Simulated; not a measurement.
```
CELL_PARAMETERS angstrom
      2.61153    -4.52329     0.00000
      2.61899     1.51207     4.66725
     -5.21675    -3.01189     4.64992
ATOMIC_POSITIONS crystal
  Ir 0.00522 0.30280 0.14622
  Ir 0.49458 0.79779 0.65265
  Ga 0.99474 0.70806 0.85088
  Ir 0.50254 0.20016 0.35021
  Ir 0.00522 0.69720 0.35378
  Ir 0.49458 0.20221 0.84735
  Ga 0.99474 0.29194 0.64912
  Ir 0.50254 0.79984 0.14979
  O  0.85893 0.34946 0.40596
  O  0.33948 0.84850 0.89810
  O  0.14559 0.64695 0.60496
  O  0.65260 0.15133 0.09855
  O  0.80552 0.00000 0.75000
  O  0.30328 0.50000 0.25000
  O  0.20447 0.00000 0.25000
  O  0.69941 0.50000 0.75000
  O  0.33948 0.15150 0.60190
  O  0.85893 0.65054 0.09404
  O  0.65260 0.84867 0.40145
  O  0.14559 0.35305 0.89504
```

Values marked by level come from PBE (plane waves to 420 eV, PAW); PBE with spin-orbit coupling (plane waves to 420 eV, PAW); HSE06 (plane waves to 420 eV, PAW). Geometries and values that name no level are of the first. Values not marked SOC have no spin–orbit coupling; PBE gaps are too small against experiment. Its k-point mesh 5×4×3, Fermi–Dirac width 0.01 eV. HSE06 ran on meshes of its own (3×3×2); its edges and gaps are taken over the mesh and over extra points off it, mostly where PBE has its edges.

Give the composition and order of this alloy cell, and its volume, bond lengths and gap.

A 20-atom cell of (Ga,Ir)2O3 started in the corundum structure, site fractions Ga 0.250, Ir 0.750, short-range order 0.00 in the first shell of the mixed sites (0 is random, a negative value favours unlike neighbours), space group P2 at the end.
volume per atom: 11.01 Å³
Ir–O bonds: 2.091 Å on average, from 2.045 to 2.155 (36)
Ga–O bonds: 2.052 Å on average, from 1.983 to 2.127 (12)
PBE gap over the mesh and listed points off it: 0.44 eV
HSE06 gap (3×3×2 mesh): 2.20 eV
PBE+SOC gap over the mesh and listed points off it: 0.39 eV
